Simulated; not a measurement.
Start from HgSe in the zinc blende structure (space group F-43m, No. 216).

```xyz
2
Lattice="0.0000 3.1300 3.1300 3.1300 0.0000 3.1300 3.1300 3.1300 0.0000" Properties=species:S:1:pos:R:3 pbc="T T T"
Hg     0.0000     0.0000     0.0000
Se     4.6950     4.6950     4.6950
```

Cartesian axes are those of the cell as printed.

All numbers come from PBE, no spin-orbit coupling.

Base values:

Volume per atom: 30.66 Å³
Pressure: 0.0 GPa

The change: tensile biaxial strain of 0.42 % in the plane normal to [111], as in epitaxy on a mismatched substrate; the out-of-plane cell vector and the atoms relax.

Question: What does the calculation give for the valley order after the change?

Answer: The valley order (the lowest conduction-band minima on the path, energy above the VBM, named in the base's zone) comes out as Γ 0.01 eV; L along [111] 1.05 eV; L along [1-1-1] 1.12 eV.

Question: Estimate the effect on the volume per atom.

Answer: The volume per atom rises by 0.16 Å³ (30.66 Å³ → 30.82 Å³).

Question: What happens to the pressure?

Answer: The pressure (mean of the normal stresses, compression positive) goes from zero to -0.2 GPa.

With Hg present, leaving out spin-orbit coupling can change the band edges. No phonon test of stability was made. The final runs are not spin-polarised. Gaps under 0.05 eV, about the width of the smearing, are given as zero.
